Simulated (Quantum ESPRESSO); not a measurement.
# Worked example: self-consistent single point of BaMgF4 (Cmc2_1, 12 atoms in the cell) in Quantum ESPRESSO

Method of the run: PBEsol, GBRV 1.5 ultrasoft (PBESOL) pseudopotentials (plane waves; Quantum ESPRESSO).

This input was run:

```fortran
&control
    calculation = 'scf'
    prefix = 'scf'
    outdir = './out'
    pseudo_dir = './'
    verbosity = 'high'
    tprnfor = .true.
    tstress = .true.
/
&system
    ibrav = 0
    nat = 12
    ntyp = 3
    ecutwfc = 40
    ecutrho = 200
    occupations = 'smearing'
    smearing = 'mp'
    degauss = 0.0099958
/
&electrons
    conv_thr = 1.0d-9
    mixing_beta = 0.7
/
ATOMIC_SPECIES
Ba   137.3270  ba_pbesol_v1.uspp.F.UPF
Mg    24.3050  mg_pbesol_v1.4.uspp.F.UPF
F     18.9984  f_pbesol_v1.4.uspp.F.UPF
ATOMIC_POSITIONS crystal
Ba    0.1483270000    0.8516730000    0.5373000000
Ba    0.8516730000    0.1483270000    0.0373000000
Mg    0.5856400000    0.4143600000    0.0000000000
Mg    0.4143600000    0.5856400000    0.5000000000
F     0.6959500000    0.3040500000    0.8050000000
F     0.3040500000    0.6959500000    0.3050000000
F     0.6654400000    0.3345600000    0.2668000000
F     0.3345600000    0.6654400000    0.7668000000
F     0.5250200000    0.4749800000    0.6900000000
F     0.4749800000    0.5250200000    0.1900000000
F     0.0787000000    0.9213000000    0.9917000000
F     0.9213000000    0.0787000000    0.4917000000
K_POINTS automatic
5 5 3  0 0 0
CELL_PARAMETERS bohr
   3.8937712312   -13.6891571495     0.0000000000
   3.8937712312    13.6891571495     0.0000000000
   0.0000000000     0.0000000000    10.9886818256
```

Output (repeated stretches shortened):

```
     Message from routine setup:
     using ibrav=0 with symmetry is DISCOURAGED, use correct ibrav instead
     G-vector sticks info
     --------------------
     sticks:   dense  smooth     PW     G-vecs:    dense   smooth      PW
     Sum        1697    1361    411                55941    40113    6731

     bravais-lattice index     =            0
     lattice parameter (alat)  =      14.2322  a.u.
     unit-cell volume          =    1171.4472 (a.u.)^3
     number of atoms/cell      =           12
     number of atomic types    =            3
     number of electrons       =        96.00
     number of Kohn-Sham states=           58
     kinetic-energy cutoff     =      40.0000  Ry
     charge density cutoff     =     200.0000  Ry
     scf convergence threshold =      1.0E-09
     mixing beta               =       0.7000
     number of iterations used =            8  plain     mixing
     Exchange-correlation= SLA  PW   PSX  PSC
                           (   1   4  10   8   0   0   0)

     crystal axes: (cart. coord. in units of alat)
               a(1) = (   0.273590  -0.961847   0.000000 )
               a(2) = (   0.273590   0.961847   0.000000 )
               a(3) = (   0.000000   0.000000   0.772102 )

     reciprocal axes: (cart. coord. in units 2 pi/alat)
               b(1) = (  1.827555 -0.519833  0.000000 )
               b(2) = (  1.827555  0.519833 -0.000000 )
               b(3) = ( -0.000000  0.000000  1.295166 )

     ./ba_pbesol_v1.uspp.F.UPF
     Pseudo is Ultrasoft + core correction, Zval = 10.0
     Using radial grid of  907 points,  7 beta functions with:
     Q(r) pseudized with  6 coefficients,  rinner =    1.700   1.700   1.700
                                                       1.700   1.700   1.700
                                                       1.700

     ./mg_pbesol_v1.4.uspp.F.UPF
     Pseudo is Ultrasoft, Zval = 10.0
   [... lines left out ...]
         6        F      tau(   6) = (  0.3040500  0.6959500  0.3050000  )
         7        F      tau(   7) = (  0.6654400  0.3345600  0.2668000  )
         8        F      tau(   8) = (  0.3345600  0.6654400  0.7668000  )
         9        F      tau(   9) = (  0.5250200  0.4749800  0.6900000  )
        10        F      tau(  10) = (  0.4749800  0.5250200  0.1900000  )
        11        F      tau(  11) = (  0.0787000  0.9213000  0.9917000  )
        12        F      tau(  12) = (  0.9213000  0.0787000  0.4917000  )

     number of k points=    18  Methfessel-Paxton smearing, width (Ry)=  0.0100
                       cart. coord. in units 2pi/alat
        k(    1) = (   0.0000000   0.0000000   0.0000000), wk =   0.0266667
        k(    2) = (   0.0000000   0.0000000   0.4317219), wk =   0.0533333
        k(    3) = (   0.3655110   0.1039667   0.0000000), wk =   0.1066667
   [... 15 lines left out ...]

     Dense  grid:    55941 G-vectors     FFT dimensions: (  72,  72,  50)

     Smooth grid:    40113 G-vectors     FFT dimensions: (  60,  60,  48)

     Initial potential from superposition of free atoms

     starting charge      95.3719, renormalised to      96.0000

     negative rho (up, down):  1.951E-01 0.000E+00
     Self-consistent Calculation

     iteration #  1     ecut=    40.00 Ry     beta= 0.70
     Davidson diagonalization with overlap

---- Real-time Memory Report at c_bands before calling an iterative solver
           382 MiB given to the printing process from OS
           152 MiB allocation reported by mallinfo(arena+hblkhd)
------------------
     ethr =  1.00E-02,  avg # of iterations =  2.0

     negative rho (up, down):  1.858E-01 0.000E+00

     total energy              =    -780.24355616 Ry
     estimated scf accuracy    <       0.98542349 Ry

     iteration #  2     ecut=    40.00 Ry     beta= 0.70
     Davidson diagonalization with overlap

---- Real-time Memory Report at c_bands before calling an iterative solver
           512 MiB given to the printing process from OS
           210 MiB allocation reported by mallinfo(arena+hblkhd)
------------------
     ethr =  1.03E-03,  avg # of iterations =  2.4

     negative rho (up, down):  1.837E-01 0.000E+00

     total energy              =    -780.50154135 Ry
   [... lines left out ...]
     estimated scf accuracy    <       0.00600028 Ry

   [... 6 blocks of this kind left out ...]

     iteration # 10     ecut=    40.00 Ry     beta= 0.70
     Davidson diagonalization with overlap

---- Real-time Memory Report at c_bands before calling an iterative solver
           522 MiB given to the printing process from OS
           220 MiB allocation reported by mallinfo(arena+hblkhd)
------------------
     ethr =  8.32E-12,  avg # of iterations =  2.7

     negative rho (up, down):  1.809E-01 0.000E+00

     total energy              =    -780.68697630 Ry
     estimated scf accuracy    <          1.1E-09 Ry

     iteration # 11     ecut=    40.00 Ry     beta= 0.70
     Davidson diagonalization with overlap

---- Real-time Memory Report at c_bands before calling an iterative solver
           523 MiB given to the printing process from OS
           220 MiB allocation reported by mallinfo(arena+hblkhd)
------------------
     ethr =  1.16E-12,  avg # of iterations =  2.0

     negative rho (up, down):  1.809E-01 0.000E+00
     End of self-consistent calculation

          k = 0.0000 0.0000 0.0000 (  5019 PWs)   bands (ev):

   -66.8940 -66.8939 -33.8817 -33.8811 -33.8769 -33.8758 -33.8737 -33.8734
   -19.6778 -19.5409 -16.5568 -16.3589 -16.1014 -16.0052 -15.9946 -15.8684
   -15.7935 -15.7856  -4.7482  -4.7457  -4.7453  -4.6994  -4.6377  -4.5300
     0.5115   1.0273   1.1261   1.1313   1.3485   1.3512   1.6176   1.7501
     1.8967   1.9871   2.1147   2.3643   2.5710   2.5877   2.6040   2.7454
     2.7494   2.8154   2.9457   3.0489   3.0710   3.2653   3.2947   3.3044
    10.3522  11.7042  12.2760  12.3316  12.7922  13.3275  13.3348  13.6414
    13.6945  14.4812

     occupation numbers
     1.0000   1.0000   1.0000   1.0000   1.0000   1.0000   1.0000   1.0000
     1.0000   1.0000   1.0000   1.0000   1.0000   1.0000   1.0000   1.0000
     1.0000   1.0000   1.0000   1.0000   1.0000   1.0000   1.0000   1.0000
     1.0000   1.0000   1.0000   1.0000   1.0000   1.0000   1.0000   1.0000
     1.0000   1.0000   1.0000   1.0000   1.0000   1.0000   1.0000   1.0000
     1.0000   1.0000   1.0000   1.0000   1.0000   1.0000   1.0000   1.0000
    -0.0000  -0.0000  -0.0000  -0.0000  -0.0000  -0.0000  -0.0000  -0.0000
    -0.0000  -0.0000

          k = 0.0000 0.0000 0.4317 (  5000 PWs)   bands (ev):

   -66.8940 -66.8939 -33.8817 -33.8814 -33.8766 -33.8760 -33.8736 -33.8735
   -19.6383 -19.5694 -16.5327 -16.4485 -16.1266 -16.0884 -15.9005 -15.8514
   -15.7739 -15.7605  -4.7667  -4.7543  -4.7130  -4.6587  -4.6230  -4.5225
     0.6602   0.8993   1.0687   1.2491   1.3093   1.5367   1.5676   1.9007
     1.9021   2.0588   2.1048   2.3374   2.4620   2.5480   2.5499   2.6565
     2.7381   2.8271   2.9013   2.9438   3.0427   3.1562   3.1875   3.2613
    11.1573  11.8802  12.3389  12.4069  12.8469  13.0089  13.3723  13.5013
    13.6621  14.2939

     occupation numbers
     1.0000   1.0000   1.0000   1.0000   1.0000   1.0000   1.0000   1.0000
     1.0000   1.0000   1.0000   1.0000   1.0000   1.0000   1.0000   1.0000
     1.0000   1.0000   1.0000   1.0000   1.0000   1.0000   1.0000   1.0000
     1.0000   1.0000   1.0000   1.0000   1.0000   1.0000   1.0000   1.0000
   [... lines left out ...]
     the Fermi energy is     5.3293 ev
!    total energy              =    -780.68697630 Ry
   [... lines left out ...]

     Forces acting on atoms (cartesian axes, Ry/au):

     atom    1 type  1   force =     0.00000000    0.00054695    0.00234706
     atom    2 type  1   force =     0.00000000   -0.00054695    0.00234706
     atom    3 type  2   force =     0.00000000    0.00367732    0.00073808
     atom    4 type  2   force =     0.00000000   -0.00367732    0.00073808
     atom    5 type  3   force =     0.00000000   -0.00427685   -0.00288781
     atom    6 type  3   force =    -0.00000000    0.00427685   -0.00288781
     atom    7 type  3   force =    -0.00000000   -0.00350015    0.00329872
     atom    8 type  3   force =     0.00000000    0.00350015    0.00329872
     atom    9 type  3   force =     0.00000000   -0.00314478   -0.00176156
     atom   10 type  3   force =    -0.00000000    0.00314478   -0.00176156
     atom   11 type  3   force =     0.00000000   -0.00065247   -0.00173448
     atom   12 type  3   force =     0.00000000    0.00065247   -0.00173448

     Total force =     0.013120     Total SCF correction =     0.000008

     negative rho (up, down):  1.809E-01 0.000E+00
          total   stress  (Ry/bohr**3)                   (kbar)     P=       -1.65
  -0.00003707   0.00000000   0.00000000           -5.45        0.00        0.00
   0.00000000   0.00000948   0.00000000            0.00        1.39        0.00
   0.00000000   0.00000000  -0.00000608            0.00        0.00       -0.89

   JOB DONE.
```

The run converged in 11 iterations.

The starting cell comes from a database of published, mostly measured structures (it also holds non-ambient and calculated ones), without a prior relaxation at this level.

Cost on one core of a shared machine: roughly 2 min.
